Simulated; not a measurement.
H on the N site (H_N) in wurtzite AlN (start: the N site; 96-site cell, 2×2×2 shifted sampling). Computed with PBE, PAW (plane waves to 420 eV). Total energies of the localised charge states, counted from that of charge +2, and their image corrections (point charge with alignment); the host's valence-band maximum lies at 6.942 eV on the cells' energy zero and its gap is 4.03 eV.

| charge | moment (μB) | E − E(first) (eV) | correction (eV) |
|---|---|---|---|
| +2 | not spin-polarised | 0.000 | 0.700 |
| +1 | 1.0 | 10.006 | 0.151 |
| 0 | not spin-polarised | 19.105 | 0.000 |
| −1 | 1.0 | 29.569 | 0.263 |

Task: Derive the transition levels above the valence-band maximum and say which of them are thermodynamic.

Result: A level is the Fermi energy at which two charges have equal formation energy: ε(q/q′) = [E(q′) + corr(q′) − E(q) − corr(q)] / (q − q′) − E_VBM.
ε(+2/+1) = [(10.006 + 0.151) − (0.000 + 0.700)] / 1 − 6.942 = 2.51 eV
ε(+1/0) = [(19.105 + 0.000) − (10.006 + 0.151)] / 1 − 6.942 = 2.01 eV
ε(0/−1) = [(29.569 + 0.263) − (19.105 + 0.000)] / 1 − 6.942 = 3.79 eV
Charge +1 lies above the lower envelope where its neighbours cross, so the level that counts is ε(+2/0) = [(19.105 + 0.000) − (0.000 + 0.700)] / 2 − 6.942 = 2.26 eV.
Thermodynamic levels at least 0.1 eV inside the gap: (+2/0) at 2.26 eV; (0/−1) at 3.79 eV. They hold to tenths of an eV in this cell. Only the charges listed were compared. The geometries come from one start, and H stays near the N site only at charge +2: at +1 it moves off centre towards two Al, and at 0 and −1 it has left the site, bridging two Al at about 1.65 Å with the nearest N at 2.3 Å. The levels thus link different geometries. Flagged in the runs: a host whose relaxation on this sampling wasn't shown to rest, a strain field that reaches the edge of the cell.
